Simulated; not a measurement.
Consider the following.

```yaml
crystal:
  lattice:
    - [-0.00728, 2.03513, 2.02344]
    - [2.06416, -0.01867, 2.03482]
    - [2.04662, 2.02898, -0.00113]
  atoms:
    - { symbol: N, position: [0.00000, 0.00000, 0.00000] }
    - { symbol: V, position: [0.50000, 0.50000, 0.50000] }
```

Spin-polarised, with starting moments of sign N0 V+.

Level of theory: r2SCAN, PAW, cutoff 500 eV, no spin-orbit coupling. Γ-centred 19×19×19 mesh, Fermi–Dirac width 0.05 eV.

### Question
Predict the pressure, space group and band gap.

### Answer
The pressure (mean of the normal stresses, compression positive) comes out as 4.0 GPa and the space group comes out as P-1 (No. 2). The band gap comes out as zero.

Other magnetic orders, which the real material may have, were not ruled out. The cells carry an imposed strain or load. No phonon test of stability was made. The cell was made from VN in the rock salt structure (space group Fm-3m, No. 225; weakly magnetic (sensitive to the mesh)) by this change: strain tensor (xx, yy, zz, yz, xz, xy) = (+0.37, −0.49, −1.06, −0.31, +0.25, −0.61) %.
